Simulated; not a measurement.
MgSe (F-43m, No. 216, 2 atoms in the cell; start mp-13031; a measured phase of this formula has another space group)

Computed with r²SCAN+rVV10 (PAW).

Settings: plane-wave cutoff 560 eV, 10×10×10 k mesh, Fermi–Dirac smearing 0.01 eV, scalar-relativistic PAW data made under PBE.

Cell (relaxed at this level):

```
MgSe
1.0
    0.00000     2.96402     2.96402
    2.96402     0.00000     2.96402
    2.96402     2.96402     0.00000
Mg Se
1 1
Direct
  0.00000   0.00000   0.00000
  0.75000   0.75000   0.75000
```

For MgSe (F-43m, No. 216, 2 atoms in the cell; start mp-13031; a measured phase of this formula has another space group), the band gap comes out as 3.31 eV (on the SCF k mesh).

Note: the relaxation could not lower the start's symmetry, so the cell can be a saddle point above a distorted one.

Spin–orbit coupling is not included.

The computed numbers hold no vibrational or temperature effects.

Cost on a shared machine: very roughly 40 core-seconds.

A start named mp-… is a Materials Project structure, which need not be a measured phase.
